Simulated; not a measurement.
**What uniaxial strain ε_zz = +0.50 % does to KF**

Start from KF in the rock salt structure (space group Fm-3m, No. 225; a = 5.421 Å). Axes: x, y, z lie along the cube axes.

The change: uniaxial strain ε_zz = +0.50 %, all other strain components held at zero; the atoms relax in the strained cell.

Computed with Kohn–Sham DFT with the PBE functional, run with PAW and 420 eV plane waves, spin-orbit coupling left out. k-mesh 11×11×11 (Γ-centred); smearing 0.05 eV (Fermi–Dirac).

```tsv
quantity	base	changed	shift
volume per atom	19.91 Å³	20.01 Å³	+0.10 Å³
space group	Fm-3m (No. 225)	I4/mmm (No. 139)	–
shortest interatomic distance	271.0 pm	271.0 pm	0.0 pm
energy relative to the base (free energy F)	0 meV/atom	+0.1 meV/atom	+0.1 meV/atom
pressure (mean of the normal stresses, compression positive)	0.00 GPa	-0.14 GPa	-0.14 GPa
band gap	5.96 eV	5.93 eV	-0.03 eV
gap character	direct at Γ	direct at Γ	–
electron mass	0.55 mₑ (at Γ)	0.55 mₑ (at Γ)	–
valence-band top at Γ (three highest levels, from the VBM)	0.00, 0.00, 0.00 eV	0.00, 0.00, -0.01 eV	–
stress (xx, yy, zz, yz, xz, xy; compression positive)	–	(-0.07, -0.07, -0.28, 0.00, 0.00, 0.00) GPa	–
```

Cost of the whole job for the changed cell (relaxation, final SCF and bands): about 11 core-seconds (a rough figure).

Effective masses come from finite differences of ±0.01 Å⁻¹. No phonon test of stability was made. Labels are those of the standard path for the cell's own space group.
